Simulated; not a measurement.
Base system: Mg2Sn (space group Fm-3m, No. 225; a = 6.8176 Å; relaxed with 0.1 eV smearing). Axes: x, y, z lie along the cube axes.

Level of theory: PBE, PAW, 420 eV (no spin-orbit coupling).

Strains are applied to the cell and any free atomic positions relax; under biaxial strain the out-of-plane vector relaxes too.

One change was made to it. Results:

```json
[
 {"quantity": "energy relative to the base (free energy F)", "base": "0 meV/atom", "after": "+10 meV/atom"},
 {"quantity": "pressure (mean of the normal stresses, compression positive)", "base": "0.0 GPa", "after": "-1.3 GPa"}
]
```

Problem. What was done to the base?
(A) biaxial strain +3.00 %, plane normal [001], relaxed out of plane
(B) biaxial strain +1.00 %, plane normal [001], relaxed out of plane
(C) biaxial strain −0.50 %, plane normal [001], relaxed out of plane

Solution. A, biaxial strain +3.00 %, plane normal [001], relaxed out of plane. For comparison, the energy relative to the base in the other runs: biaxial strain −0.50 %, plane normal [001], relaxed out of plane gives +0.3 meV/atom; biaxial strain +1.00 %, plane normal [001], relaxed out of plane gives +1.2 meV/atom.

Whether these cells are dynamically stable was not tested.
